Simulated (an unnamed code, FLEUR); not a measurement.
A FLEUR input for a self-consistent single point of NiS (R3m, 6 atoms in the cell) (DFT, LDA (Vosko-Wilk-Nusair), all-electron FLAPW (FLEUR), scalar-relativistic valence):

Input of the input generator:

```
scf NiS
&input film=f /
4.7882560948 2.7645009453 1.0501140000
-4.7882560948 2.7645009453 1.0501140000
-0.0000000000 -5.5290018905 1.0501140000
1.8897261246
1.0 1.0 1.0

6
28 0.6596400000 0.3968900000 0.3968900000
28 0.3968900000 0.6596400000 0.3968900000
28 0.3968900000 0.3968900000 0.6596400000
16 0.7834900000 0.1192650000 0.1192650000
16 0.1192650000 0.7834900000 0.1192650000
16 0.1192650000 0.1192650000 0.7834900000

&comp jspins=1 /
&exco xctyp='vwn' /
&kpt div1=7 div2=7 div3=7 /
&end /
```

```xml
<?xml version="1.0" encoding="UTF-8" standalone="no"?>
<fleurInput fleurInputVersion="0.39">
   <comment>
      scf NiS                                                                                             
   </comment>
   <calculationSetup>
      <cutoffs Kmax="3.8" Gmax="15.2" GmaxXC="15.2" numbands="0"/>
      <scfLoop itmax="100" minDistance="0.00001" maxIterBroyd="99" imix="Anderson" alpha="0.05" precondParam="0.0" spinf="2.0"/>
      <coreElectrons ctail="T" frcor="F" kcrel="0" coretail_lmax="0"/>
      <xcFunctional name="vwn" relativisticCorrections="F"/>
      <magnetism jspins="1"/>
      <soc l_soc="F" theta="0.0" phi="0.0" spav="F"/>
      <expertModes spex="0" secvar="F"/>
      <geometryOptimization l_f="T" forcealpha="1.0" forcemix="BFGS" epsdisp="0.00001" epsforce="0.00001"/>
      <ldaU l_linMix="F" mixParam="0.05" spinf="1.0"/>
   </calculationSetup>
   <cell>
      <bzIntegration valenceElectrons="66.0" mode="hist" fermiSmearingEnergy="0.00499791">
         <kPointListSelection listName="default-1"/>
         <!-- k-points included here -->
         <xi:include xmlns:xi="http://www.w3.org/2001/XInclude" href="kpts.xml"> </xi:include>
      </bzIntegration>
      <!-- symmetry operations included here -->
      <xi:include xmlns:xi="http://www.w3.org/2001/XInclude" href="sym.xml"> </xi:include>
      <bulkLattice scale="1.0">
         <bravaisMatrix>
            <row-1>    9.0484926336187339     5.2241496578148050     1.9844278596082043</row-1>
            <row-2>   -9.0484926336187339     5.2241496578148050     1.9844278596082043</row-2>
            <row-3>    0.0000000000000000   -10.4482993154406376     1.9844278596082043</row-3>
         </bravaisMatrix>
      </bulkLattice>
   </cell>
   <atomSpecies>
      <species name="Nickel (Ni)" element="Ni" atomicNumber="28">
         <mtSphere radius="2.18" gridPoints="767" logIncrement="0.016"/>
         <atomicCutoffs lmax="8" lnonsphr="6"/>
         <electronConfig flipSpins="F">
            <coreConfig>(1s1/2) (2s1/2) (2p1/2) (2p3/2) (3s1/2)</coreConfig>
            <valenceConfig>(3p1/2) (3p3/2) (4s1/2) (3d3/2) (3d5/2)</valenceConfig>
            <stateOccupation state="(3d3/2)" spinUp="1.6" spinDown="1.6"/>
            <stateOccupation state="(3d5/2)" spinUp="2.4" spinDown="2.4"/>
         </electronConfig>
         <energyParameters s="4" p="4" d="3" f="4"/>
         <lo type="SCLO" l="1" n="3" eDeriv="0"/>
      </species>
      <species name="Sulfur (S)" element="S" atomicNumber="16">
         <mtSphere radius="1.55" gridPoints="547" logIncrement="0.021"/>
         <atomicCutoffs lmax="6" lnonsphr="4"/>
         <electronConfig flipSpins="F">
            <coreConfig>(1s1/2) (2s1/2) (2p1/2) (2p3/2)</coreConfig>
            <valenceConfig>(3s1/2) (3p1/2) (3p3/2)</valenceConfig>
            <stateOccupation state="(3p1/2)" spinUp="0.6666666666667" spinDown="0.6666666666667"/>
            <stateOccupation state="(3p3/2)" spinUp="1.3333333333333" spinDown="1.3333333333333"/>
         </electronConfig>
         <energyParameters s="3" p="3" d="3" f="4"/>
      </species>
   </atomSpecies>
   <atomGroups>
      <atomGroup species="Nickel (Ni)">
         <relPos label="                   1">-.3403600000 .3968900000 .3968900000</relPos>
         <relPos label="                   2">.3968900000 -.3403600000 .3968900000</relPos>
         <relPos label="                   3">.3968900000 .3968900000 -.3403600000</relPos>
         <force calculate="T" relaxXYZ="TTT"/>
      </atomGroup>
      <atomGroup species="Sulfur (S)">
         <relPos label="                   4">-.2165100000 .1192650000 .1192650000</relPos>
         <relPos label="                   5">.1192650000 -.2165100000 .1192650000</relPos>
         <relPos label="                   6">.1192650000 .1192650000 -.2165100000</relPos>
         <force calculate="T" relaxXYZ="TTT"/>
      </atomGroup>
   </atomGroups>
   <output dos="F" band="F" slice="F">
      <checks vchk="F" cdinf="F"/>
      <bandDOS minEnergy="-.5*Htr" maxEnergy="0.5*Htr" sigma="0.015" storeEVData="T"/>
      <vacuumDOS vacdos="F" integ="F" star="F" nstars="0" locx1="0.0" locy1="0.0" locx2="0.0" locy2="0.0" nstm="0" tworkf="0.0"/>
      <unfoldingBand unfoldBand="F" supercellX="1" supercellY="1" supercellZ="1"/>
      <plotting iplot="0" polar="F">
         <plot TwoD="T" vec1="  1.0  0.0  0.0" vec2="  0.0  1.0  0.0" vec3="  0.0  0.0  1.0" zero="  0.0  0.0  0.0" file="plot"/>
      </plotting>
      <chargeDensitySlicing numkpt="0" minEigenval="0.0" maxEigenval="0.0" nnne="0" pallst="F"/>
      <specialOutput eonly="F"/>
      <magneticCircularDichroism mcd="F" energyLo="-10.0" energyUp="0.0"/>
   </output>
  <!-- We include the file relax.xml here to enable relaxations (see documentation) -->
  <xi:include xmlns:xi="http://www.w3.org/2001/XInclude" href="relax.xml"> <xi:fallback/> </xi:include>
</fleurInput>
```

### Question
Translate this input to the unnamed code.

### Answer
This is the input that was run; spellings and numerical settings could be chosen otherwise.

Unnamed-code input:
```yaml
# NiS
crystal:
  lattice:
    - [4.78825600, 2.76450100, 1.05011400]
    - [-4.78825600, 2.76450100, 1.05011400]
    - [0.00000000, -5.52900200, 1.05011400]
  atoms:
    - { symbol: Ni, position: [0.65964000, 0.39689000, 0.39689000] }
    - { symbol: Ni, position: [0.39689000, 0.65964000, 0.39689000] }
    - { symbol: Ni, position: [0.39689000, 0.39689000, 0.65964000] }
    - { symbol: S, position: [0.78349000, 0.11926500, 0.11926500] }
    - { symbol: S, position: [0.11926500, 0.78349000, 0.11926500] }
    - { symbol: S, position: [0.11926500, 0.11926500, 0.78349000] }
kpoints:
  mp_grid: { grid: [7, 7, 7] }
hamiltonian:
  xc: lda
  pseudopotentials: { paw: { folder: ./paw }, kind: paw }
scf:
  occupations: { method: fermi_dirac, width: 0.136 }
output:
  forces: true
  eigenvalues: true
  stress: true
```

Basis settings and potentials, where a program has them, do not carry over. This input uses DFT, LDA (PW92), plane waves, PAW files made with PBE. LDA parametrisations can differ slightly between programs.

The starting cell comes from a database of computed structures (which also holds hypothetical and non-ambient phases and stackings), without a prior relaxation at this level. Its lattice was rescaled by a random factor within 2.5 % of one.
